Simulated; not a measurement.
Checking a run of the unnamed code on a (100) slab of NiSi2 (cut from a parent of space group no. 225; 12 atoms in the cell). The aim is a self-consistent single point with DFT, PBE, plane waves, PAW files.

This input was run:

Unnamed-code input:
```yaml
crystal:
  lattice:
    - [3.768831, 0.000000, 0.000000]
    - [-3.768831, 3.768831, 0.000000]
    - [0.000000, 0.000000, 19.467500]
  atoms:
    - { symbol: Ni, position: [0.000000, 0.000000, 0.465263] }
    - { symbol: Ni, position: [0.000000, 0.500000, 0.326313] }
    - { symbol: Ni, position: [0.000000, 0.000000, 0.743162] }
    - { symbol: Ni, position: [0.000000, 0.500000, 0.604212] }
    - { symbol: Si, position: [0.500000, 0.500000, 0.256838] }
    - { symbol: Si, position: [0.500000, 0.000000, 0.256838] }
    - { symbol: Si, position: [0.500000, 0.000000, 0.395788] }
    - { symbol: Si, position: [0.500000, 0.500000, 0.395788] }
    - { symbol: Si, position: [0.500000, 0.500000, 0.534737] }
    - { symbol: Si, position: [0.500000, 0.000000, 0.534737] }
    - { symbol: Si, position: [0.500000, 0.000000, 0.673687] }
    - { symbol: Si, position: [0.500000, 0.500000, 0.673687] }
basis:
  ecutwfc: 9.2 Ry
kpoints:
  mp_grid: { grid: [8, 8, 1] }
hamiltonian:
  xc: pbe
  pseudopotentials: { paw: { folder: ./paw }, kind: paw }
scf:
  occupations: { method: methfessel_paxton, width: 0.0147 Ry }
output:
  forces: true
  eigenvalues: true
  stress: true
```

The program printed (abridged):

```
WARN basis.ecutwfc = 125.17237673154479 eV is below the records' recommended cutoff, and the density's cutoff is lower with it unless basis.ecutrho_ratio is …
WARN dft: RAYON_NUM_THREADS=1 ignored (pool sized by the plan → 1); use --threads N
Pseudopotentials: kind: paw
Pseudopotential: Ni, paw, valence charge 18
Pseudopotential: Si, paw, valence charge 4
Crystal: 12 atoms, lattice volume = 276.518 Å³
Basis set: ecut = 125.17237673154479 eV, 887 PW (Γ), exchange–correlation on 30×40×144 points (8 copies of the dense FFT grid, shifted against one another)
Bands: 64, of which v1, the nominal top of the filled ones, is band 52 counted from 1 (51 counted from 0)
Symmetry: 8 space group operations
Space group: P4mm (ITA 99), of the structure as read, at distance tolerance 6.5e-5 Å
k-points: 15 of 64
Initial density: superposition of atomic densities (neutral atoms: chi_scale 0, normalization atom)
Initial wavefunctions: pseudopotential atomic-orbital guess
Eigensolver: davidson
Functional: x = pbe(κ = 0.804, μ = 0.2195149727645171), c = pbe(β = 0.06672455060314922)
SCF iter   1: F=—  HF=-27973.014666 eV  |F-HF|=—  |Δ(HF+E_count)|=         —  Δρ=1.07e0  dr2=2.46e3  ethr=3.10e-3  ⟨swp⟩=10.5  Hψ=5405  notcnv=0
all-band conjugate gradients solve this SCF's bands
preconditioner: auto → LDOS
SCF iter   2: F=—  HF=-28010.090886 eV  |F-HF|=—  |Δ(HF+E_count)|=    3.71e1  S|Δr|=    0.00e0  Δρ=8.26e-1  dr2=1.02e3  ethr=3.10e-3  ⟨swp⟩=14.2  Hψ=10959  notcnv=0  defer=50
   [... lines left out ...]
SCF iter  17: F=—  HF=-27449.520589 eV  |F-HF|=—  |Δ(HF+E_count)|=   1.12e-6  S|Δr|=    0.00e0  Δρ=6.23e-6  dr2=2.92e-7  ethr=1.10e-8  ⟨swp⟩=2.1  Hψ=1336  notcnv=0  defer=33
SCF iter  18: F=—  HF=-27449.520589 eV  |F-HF|=—  |Δ(HF+E_count)|=   1.94e-8  S|Δr|=    0.00e0  Δρ=4.73e-6  dr2=2.30e-7  ethr=9.62e-11  ⟨swp⟩=22.0  Hψ=6008  notcnv=0
SCF iter  19: F=-27449.520589 eV  HF=-27449.520589 eV  |F-HF|=6.51e-10  |Δ(HF+E_count)|=   2.61e-8  S|Δr|=    0.00e0  Δρ=7.10e-7  dr2=1.54e-9  ethr=9.62e-11  ⟨swp⟩=3.1  Hψ=3360  notcnv=0
SCF 1 converged in 19 iterations: F = -27449.520589 eV  dr2 = 1.54e-9
Stability not checked (fill_not_monotonic)
Free energy (F): -27449.520589 eV
Internal energy: -27449.534315 eV  (E = F + TS)
E sigma→0 (E₀):  -27449.524020 eV
Entropy (-TS):   0.013726 eV (1.144 meV/atom)
Fermi energy:    4.377009 eV
--- Forces (eV/Å), atoms counted from 1 ---
  atom   1  Ni    -0.00000000     0.00000000    -1.03122836
  atom   2  Ni    -0.00000000     0.00000000    -1.97705044
  atom   3  Ni     0.00000000     0.00000000     2.96782032
   [... lines left out ...]
  atom  12  Si     0.00000000    -0.00000000     0.25334781
--- Stress (GPa, compression-positive) ---
       28.175754      -0.000000       0.000000
       -0.000000      28.175754      -0.000000
        0.000000      -0.000000      -1.906391
  P = ⅓ Tr σ = 18.1484 GPa (181.484 kbar)
  The stress holds the Pulay correction. Without it, at fixed plane waves, as pw.x and ABINIT print it: P = -1798.3364 GPa
```

Is anything amiss in this input, and did it matter?

The run is not sound. The fault is a basis or grid far too coarse for these potentials. The error of an incomplete plane-wave basis or grid does not cancel at such settings. To fix it, restore the cutoff that the potentials need and check convergence. The run converged in 19 iterations without an error; against the sound input the free energy rises by 83.1 eV/atom and the largest force goes from 1.393 to 2.968 eV/Å.

The sound input it was made from differs as follows (other fixes are possible):
```diff
-basis:
-  ecutwfc: 9.2 Ry
```

With that input, the run converged in 14 iterations: free energy E − TS (on the zero of these files) -28446.4625 eV; Fermi level (on the code's own zero) 5.48 eV; pressure averaged over the cell with its vacuum 1.52 GPa; largest force (vector length) 1.393 eV/Å (DFT, PBE, plane waves, PAW files).

On the sound input: the starting cell has typed, rounded lattice constants, without a prior relaxation at this level. The slab is cut from that crystal, and its faces are unrelaxed. Its lattice was rescaled in the plane by a random factor within 2.5 % of one. Spin polarisation is off. The two faces of this cut differ, and no dipole correction was used. Forces in this geometry exceed 1 eV/Å.
